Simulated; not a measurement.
# Several settings converged on InSb (F-43m, 2 atoms in the cell)

```
CELL_PARAMETERS angstrom
      0.00000     3.23028     3.23028
      3.23028     0.00000     3.23028
      3.23028     3.23028     0.00000
ATOMIC_POSITIONS crystal
  In 0.00000 0.00000 0.00000
  Sb 0.25000 0.25000 0.25000
```

Base method: LDA (PW92), default PAW files made with PBE (plane waves).

Base settings: basis.ecutwfc = 420 eV; kpoints.mp_grid.grid = 7 7 7; hamiltonian.xc = lda; hamiltonian.pseudopotentials = {kind: paw} (the program's default PAW files); scf.occupations.method = fermi_dirac; scf.occupations.width = 0.01 eV.

Core times come from one kind of shared machine, to one figure; runs under 30 s give none.

**Zone-centre phonons against the cutoff**

In this ladder: phonons.method = dfpt.

The mesh stays at the base's, so the ladder's end is converged at best in this setting alone.

Frequencies are those of the unrelaxed cell, without the LO-TO term of polar crystals.

Only quantities that move along the ladder and can be compared are tabulated.

| basis.ecutwfc | highest zone-centre frequency (cm⁻¹) |
|---|---|
| 210 eV | 188.3 |
| 250 eV | 150.6 |
| 295 eV | 164.0 |
| 355 eV | 163.5 |
| 420 eV | 163.3 |
| 630 eV | 163.3 |

Coarsest basis.ecutwfc that holds the highest zone-centre frequency within 5 cm⁻¹ of the last step, with all finer ones: 295 eV; the step before is off by 13 cm⁻¹.

**The q mesh of the phonons**

In this ladder: kpoints.mp_grid.grid = 12 12 12; phonons.method = dfpt.

Only quantities that move along the ladder and can be compared are tabulated.

Thermal sums run over frequencies interpolated from this q mesh.

```csv
phonons.qmesh,zero-point energy (meV/atom),vibrational free energy at 300 K (meV/atom),core time / last (rough)
1 1 1,22.11,-46.39,0.04
2 2 2,21.82,-58.29,0.2
3 3 3,21.75,-57.65,1
```

Coarsest phonons.qmesh that holds the vibrational free energy at 300 K within 2 meV/atom of the last step, with all finer ones: 2 2 2, at about 0.2 of the last step's time; the step before is off by 11 meV/atom.

Coarsest phonons.qmesh that holds the zero-point energy within 0.2 meV/atom of the last step, with all finer ones: 2 2 2, at about 0.2 of the last step's time; the step before is off by 0.36 meV/atom.

On the base run: the starting cell has typed, rounded lattice constants, without a prior relaxation at this level. Its lattice was rescaled by up to half a per cent. The run gives no clean gap (levels at the Fermi energy touch, overlap or are partly filled at this smearing), which alone does not show that the compound is a metal.

Left out of this page: 1 run of the series stopped by limits of time or memory.

Keys are those of the program.
